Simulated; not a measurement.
System: Nb vacancy in NbP (I4_1md) (neutral cell). The step: a nearby Nb atom hops onto the vacant site; the atom moves 3.33 Å along (0.00, -0.51, -0.25) of the unit cell; the moving atom starts with neighbours 2 Nb at 3.26; 4 P at 2.54, 2 P at 2.56 Å and ends with P at 2.52, 3 P at 2.54, 2 P at 2.57 Å. A PBE band (plane-wave PAW, a 2×2×2 k-point mesh shifted by half a step, 48 host sites, 42 SCF runs with any check of the saddle's order, static, no finite-size correction) gives a forward barrier of 3.12 eV. The saddle point's order was not checked. Forms of the defect that were not tried may lie lower. The end lies 0.10 eV below the start (PBE), though all Nb sites of the perfect crystal are equivalent: the 3×2×1 supercell does not keep the fourfold screw axis that relates them.

Single points at the band's start and saddle point can refine it. Rough cost of one point, in units of the band's mean SCF on the same machine:

| Level | Cost of one point |
|---|---|
| PBE, a 3×4×3 k-point mesh shifted by half a step | about 8 |
| r2SCAN at 500 eV, a 2×2×2 k-point mesh shifted by half a step | about 5 |

### Question
Which of these move the barrier by more than 0.1 eV, and how far does each move it?

### Answer
Not one does. PBE, a 3×4×3 k-point mesh shifted by half a step: -0.07 eV; r2SCAN at 500 eV, a 2×2×2 k-point mesh shifted by half a step: +0.06 eV. Each functional is compared with PBE at the same k-points.

The program is a first-principles code.
